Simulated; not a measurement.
Band offsets of GaP less AlP at a (001) junction, both in the zinc blende type on the lattice of GaAs, plain interfaces, from a 6/6 superlattice relaxed at PBE. Every level ran on that geometry; hybrids on coarser meshes.

Levels used, each named beside its values: PBE (plane waves to 420 eV, PAW); PBE with spin-orbit coupling (plane waves to 420 eV, PAW); HSE06 (plane waves to 420 eV, PAW); HSE06 with spin-orbit coupling (plane waves to 420 eV, PAW). Geometries and values that name no level are of the first. Values not marked SOC have no spin–orbit coupling; PBE gaps are too small against experiment. Its k-point mesh 6×6×1, Fermi–Dirac width 0.01 eV. HSE06 ran on meshes of its own (5×5×4, 4×4×1, 4×4×3); its edges and gaps are taken over the mesh and over extra points off it, mostly where PBE has its edges. On these coarse meshes HSE06 conduction offsets hold only to about 0.1 eV, so none is given with SOC.

```tsv
level	valence offset (eV)	conduction offset (eV)	alignment
PBE	+0.44	+0.13	type II
PBE+SOC	+0.44	+0.13	type II
HSE06 edges, PBE line-up	[?]	[?]	[?]
HSE06	[?]	[?]	–
HSE06+SOC	[?]	–	[?]
```

**Question.** Fill in the missing entries.

**Answer.** 
- HSE06 edges, PBE line-up, valence offset (eV): +0.49
- HSE06 edges, PBE line-up, conduction offset (eV): +0.30
- HSE06 edges, PBE line-up, alignment: type II
- HSE06, valence offset (eV): +0.49
- HSE06, conduction offset (eV): +0.30
- HSE06+SOC, valence offset (eV): +0.49
- HSE06+SOC, alignment: type II

Against the last row, PBE's valence offset differs by -0.05 eV (PBE less that row).
